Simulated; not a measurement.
The starting structures come from a database of crystals and need not be the phases stable at ambient conditions.

# Evanescent states of Sr3MgTa2O9 (P-3m1, not sure to be the ambient phase, 15 atoms a cell, 13.3 Å³ an atom, -7 GPa at this level) along the normal of (100)

Level of theory: PBEsol (plane waves, PAW).

No gap correction and no spin-orbit coupling.

Energies count from the valence-band top; κ is the least over a 6×4 mesh across the current.

```csv
E (eV),κ (1/Å),where
0.08,0.137,off Γ
0.24,0.220,off Γ
0.40,0.256,Γ
0.56,0.273,Γ
0.72,0.286,Γ
0.88,___,Γ
1.04,___,Γ
1.20,___,Γ
1.36,___,Γ
1.52,___,Γ
1.68,___,Γ
1.84,___,Γ
2.00,___,Γ
2.16,___,Γ
2.32,___,Γ
2.48,0.274,Γ
2.64,0.253,Γ
2.80,0.226,Γ
2.96,0.188,Γ
3.12,0.130,Γ
```

What belongs in the gaps?


- 0.88, κ (1/Å): 0.297
- 1.04, κ (1/Å): 0.305
- 1.20, κ (1/Å): 0.311
- 1.36, κ (1/Å): 0.315
- 1.52, κ (1/Å): 0.317
- 1.68, κ (1/Å): 0.317
- 1.84, κ (1/Å): 0.314
- 2.00, κ (1/Å): 0.309
- 2.16, κ (1/Å): 0.301
- 2.32, κ (1/Å): 0.289
